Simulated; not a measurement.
Data:

```xyz
6
Lattice="3.2060 0.0000 0.0000 -1.6030 2.7765 0.0000 0.0000 0.0000 12.3071" Properties=species:S:1:pos:R:3 pbc="T T T"
Mo     1.6030     0.9255     9.2303
Mo     0.0000     1.8510     3.0768
S      1.6030     0.9255     4.6269
S      0.0000     1.8510    10.7804
S      0.0000     1.8510     7.6802
S      1.6030     0.9255     1.5267
```

No spin polarisation.

The values are results of Kohn–Sham DFT with the PBE-D3(BJ) functional, run with PAW and 420 eV plane waves, without spin-orbit coupling, not measurements. Settings: 12×12×3 k-points, 0.05 eV Fermi–Dirac smearing.

Problem. Predict the pressure (mean of the normal stresses, compression positive).

Solution. -36.1 kbar.

Problem. What is the computed space group?

Solution. P6_3/mmc (No. 194).

The cells carry an imposed strain or load. No phonon test of stability was made. The cell was made from MoS2 (space group P6_3/mmc, No. 194; layered, stacked along the Cartesian z axis) by this change: isotropic strain +1.80 %.
